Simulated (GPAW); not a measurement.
Density of states of ZnAu (P1, 2 atoms in the cell).

```
ZnAu
1.0
    3.15005     0.00000     0.00000
    0.00000     3.15005     0.00000
    0.00000     0.00000     3.15005
Zn Au
1 1
Direct
  0.49375   0.50108   0.50307
  0.00625   0.99892   0.99693
```

Method: PBE, GPAW PAW datasets PBE (gpaw-data 1.0.1) (plane waves; GPAW 25.7.0).

SCF settings: mode = pw; ecut = 800 eV; xc = PBE; kpts = 6 6 6; mesh shift (steps) = 0 0 0; occupations.name = methfessel-paxton; occupations.width = 0.272 eV; occupations.order = 1; nbands = -8; symmetry.symmorphic = false; symmetry.tolerance = 0.0005; maxiter = 120. Keys of the DOS step: dos_kpts = 11 11 11; dos_width = 0.3 eV.

The starting cell comes from a database of computed structures (which also holds hypothetical and non-ambient phases and stackings), without a prior relaxation at this level. Its atoms were displaced at random from the sites of space group no. 221. Spin-orbit coupling is off.

Total DOS (both spins), as means of the tabulated values in each energy bin; the zero is the program's Fermi level or highest filled level, and the curve is cut to this window:

(E (eV), states/eV/cell): (-7.80, 7.69); (-7.40, 10.3); (-7.00, 3.36); (-6.60, 1.62); (-6.20, 1.52); (-5.80, 2.33); (-5.40, 4.14); (-5.00, 3.63); (-4.60, 3.81); (-4.20, 4.19); (-3.80, 3.19); (-3.40, 1.23); (-3.00, 0.61); (-2.60, 0.41); (-2.20, 0.61); (-1.80, 0.65); (-1.40, 0.66); (-1.00, 0.54); (-0.60, 0.49); (-0.20, 0.58); (0.20, 0.40); (0.60, 0.43); (1.00, 0.48)

Around zero the curve holds about 0.5 states/eV/cell.
